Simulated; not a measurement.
Surface: C(111) 1x1 surface, 12 top atoms, 3 bilayers, bottom bilayer H-capped and fixed, every top atom capped by H; cell 7.5 x 8.7 Å; about 5 Å thick over the host's atoms, 36 atoms held. Method: PBE-D3(BJ) (plane waves to 420 eV, PAW). k mesh 2 x 1 x 1. The slab states were run without spin polarisation. A thicker slab, a larger cell or a denser mesh can move such energies by a tenth of an eV or more. Energies are static: no zero-point or thermal part. Each state was relaxed from one prepared geometry.

End state of this step: GeH4 exchanges a ligand with a surface C-H group and H2 forms. Atoms near the product:

```csv
atom,x (Å),y (Å),z (Å)
H(14),0.001,-0.004,7.814
H(15),1.231,2.144,7.812
H(31),1.245,-2.145,7.813
C(32),2.515,-0.002,6.703
H(46),2.517,0.000,7.811
H(47),3.799,2.143,7.811
H(62),2.124,-0.201,10.013
H(63),3.786,-2.144,7.812
H(78),5.029,-0.005,7.813
Ge(a0),2.514,4.353,8.819
H(a1),2.042,-0.185,10.760
H(a2),1.282,5.054,9.423
H(a3),3.739,5.071,9.420
H(a4),2.523,2.933,9.421
```

What energy does it take to move H2 into the gas, one a cell, with the surface relaxed behind it, and what are its closest contacts before it leaves?

0.06 eV. Its closest contacts to the rest of the cell: H(62)...H(46) 2.25 Å, H(a1)...H(46) 2.99 Å, H(62)...H(14) 3.06 Å.
